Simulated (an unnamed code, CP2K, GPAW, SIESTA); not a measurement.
**Code comparison for the (001) slab of CsBr (cut from a parent of space group no. 221; 6 atoms in the cell)**

Self-consistent single point.

```
CsBr
1.0
    4.32562     0.00000     0.00000
    0.00000     4.32562     0.00000
    0.00000     0.00000    24.81410
Cs Br
3 3
Direct
  0.99087   0.99890   0.36931
  0.01011   0.00761   0.54247
  0.00762   0.99636   0.71659
  0.49608   0.49174   0.28336
  0.48780   0.50148   0.45972
  0.50752   0.50391   0.62855
```

Shared settings, as the unnamed code writes them: kpoints.mp_grid.grid = 3 3 1; scf.occupations.method = fermi_dirac; scf.occupations.width = 0.1 eV. Potentials and cutoffs stand in the table.

```csv
code,model,largest force (eV/Å),cutoff
CP2K,"LDA (Pade form), GPW, DZVP-MOLOPT-SR-GTH basis, GTH-PADE potentials (GTH_POTENTIALS)",0.603,grid 500 Ry
unnamed code,"LDA (PW92), PAW files made with PBE",0.614,420 eV
SIESTA,"LDA PW92, numerical atomic orbitals DZP, PseudoDojo LDA standard norm-conserving potentials (rewritten from UPF to PSML)",0.534,grid 300 Ry
GPAW,"LDA (Perdew-Wang 92), GPAW PAW datasets LDA (gpaw-data 1.0.1)",0.605,550 eV
```

Size of the force on each atom (eV/Å): Sizes of forces hide their directions.

| code | Cs1 | Cs2 | Cs3 | Br4 | Br5 | Br6 |
|---|---|---|---|---|---|---|
| CP2K | 0.540 | 0.451 | 0.534 | 0.568 | 0.355 | 0.603 |
| unnamed code | 0.556 | 0.479 | 0.552 | 0.591 | 0.383 | 0.614 |
| SIESTA | 0.454 | 0.382 | 0.433 | 0.534 | 0.250 | 0.489 |
| GPAW | 0.561 | 0.484 | 0.566 | 0.582 | 0.378 | 0.605 |

On the unnamed code's run: spin polarisation is off, though cut faces can carry moments; the slab shows no gap. The two faces of this cut differ, and no dipole correction was used.

The spread over the programs that give each value: largest force within 0.080 eV/Å.

CP2K and SIESTA use small atom-centred bases, whose incompleteness enters pressures, forces and empty levels differently from a plane-wave cutoff. In the force vectors, SIESTA (by 0.137) lies more than 0.08 eV/Å from the median of the plane-wave programs.

The shared mesh is coarse (it stands for a supercell whose shortest vector is 13 Å), so the values are not converged in it.

The starting cell comes from a database of computed structures (which also holds hypothetical and non-ambient phases and stackings), without a prior relaxation at this level. The slab is cut from that crystal, and its faces are unrelaxed. Its atoms were displaced at random.

Keys are those of the unnamed code.
